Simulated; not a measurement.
The parent structure is Bi$_{2}$Te$_{3}$ (space group R-3m, No. 166; a = 4.387 Å, c = 30.286 Å (hexagonal axes)).

All numbers come from PBE-D3(BJ)/PAW, no spin-orbit coupling.

Before the change:

- Gap between the host's bands: 0.26 eV

The change: hole doping at 7.0×10^21 cm⁻³ (1.18 per five-atom primitive cell), with a uniform compensating background at fixed cell and a 300 K Fermi–Dirac width.

Question: What happens to the Fermi level from band edge?

Answer: The Fermi level relative to the doped band's edge (positive inside the band; to 0.05 eV) is +0.65 eV.

Question: What happens to the gap between the host's bands?

Answer: The gap between the host's bands grows by 0.14 eV (0.26 eV → 0.40 eV).

Question: Estimate the effect on the largest internal atomic displacement.

Answer: The largest internal atomic displacement amounts to 0.103 Å.

Carriers are added with a uniform compensating background; total energy and stress of such cells depend on the potential's zero and are not compared; many-body gap narrowing is missing at this level. With Bi and Te present, leaving out spin-orbit coupling can change the band edges. No phonon test of stability was made. Bi2Te3 is a narrow-gap semiconductor in reality too, but the size of its gap depends on the functional and on spin-orbit coupling.
